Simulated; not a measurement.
LaAlO3: response to strain

The reference is LaAlO$_{3}$ (space group R-3c, No. 167; a = 5.353 Å, c = 13.048 Å (hexagonal axes)). Axes: x lies along a and z along c of the hexagonal cell.

Strains are applied to the cell and any free atomic positions relax; under biaxial strain the out-of-plane vector relaxes too. At −4.59 % biaxial strain the octahedral tilts vanish and the space group becomes R-3m (No. 166); tilts about other axes were not tried.

All numbers come from DFT with PBEsol, PAW potentials and a 420 eV plane-wave cutoff, no spin-orbit coupling.

Notes on the quantities. energy relative to the base: free energy F; pressure: mean of the normal stresses, compression positive.

```json
[
 {"case": "base", "band gap": "3.94 eV", "energy relative to the base": "0 meV/atom", "pressure": "0.00 GPa"},
 {"case": "biaxial strain −4.59 %, plane normal [001], relaxed out of plane", "band gap": "3.26 eV", "energy relative to the base": "+68 meV/atom", "pressure": "…"},
 {"case": "biaxial strain −0.81 %, plane normal [001], relaxed out of plane", "band gap": "3.88 eV", "energy relative to the base": "…", "pressure": "2.42 GPa"},
 {"case": "biaxial strain +2.65 %, plane normal [001], relaxed out of plane", "band gap": "3.94 eV", "energy relative to the base": "+20 meV/atom", "pressure": "-7.03 GPa"},
 {"case": "isotropic strain −3.97 %", "band gap": "3.59 eV", "energy relative to the base": "+107 meV/atom", "pressure": "30.77 GPa"},
 {"case": "isotropic strain +0.34 %", "band gap": "3.96 eV", "energy relative to the base": "+0.7 meV/atom", "pressure": "-1.94 GPa"},
 {"case": "isotropic strain +1.09 %", "band gap": "3.98 eV", "energy relative to the base": "+6.8 meV/atom", "pressure": "-5.91 GPa"},
 {"case": "uniaxial strain ε_xx = +2.33 %", "band gap": "3.71 eV", "energy relative to the base": "+6.1 meV/atom", "pressure": "…"}
]
```

Problem. What belongs in the blanks?

Solution. 
- biaxial strain −4.59 %, plane normal [001], relaxed out of plane, pressure: 16.03 GPa
- biaxial strain −0.81 %, plane normal [001], relaxed out of plane, energy relative to the base: +2.0 meV/atom
- uniaxial strain ε_xx = +2.33 %, pressure: -4.24 GPa

No phonon test of stability was made.
